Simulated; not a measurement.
## A computed series for HgI2: stacking variants

Base system: HgI2 in a hypothetical 2H-MoS2 type structure, not the tetragonal one of real red HgI2 (space group P6_3/mmc, No. 194; a = 4.071 Å, c = 13.561 Å).

Each stacking is fully relaxed; shifts are in units of the in-plane vectors, taken at 60° to each other.

Level of theory: DFT with PBEsol-D3(BJ), PAW potentials and a 420 eV plane-wave cutoff, no spin-orbit coupling.

Base values:

| Quantity | Result |
|---|---|
| Band gap | zero |

The aim is a band gap between 0.43 eV and 0.48 eV. Which of these changes reaches it?
A) two layers a cell, second turned by 180° and shifted by [1/3, 1/3], start P6_3/mmc
B) two layers a cell, second turned by 180° and shifted by [2/3, 2/3], start P6_3/mmc
C) two layers a cell, second turned by 180° and shifted by [0, 0], start P6_3/mmc

B, two layers a cell, second turned by 180° and shifted by [2/3, 2/3], start P6_3/mmc. It gives 0.46 eV; two layers a cell, second turned by 180° and shifted by [1/3, 1/3], start P6_3/mmc gives 0.37 eV; two layers a cell, second turned by 180° and shifted by [0, 0], start P6_3/mmc gives zero, as it is the base's own stacking. Changes not listed may reach it too

Spin-orbit coupling is missing from the scalar runs, and it is large for Hg and I. Relaxations can't break the symmetry they start with, and stability was not tested. Gaps this small are within the error of the level of theory; whether a gap is open can change with it.
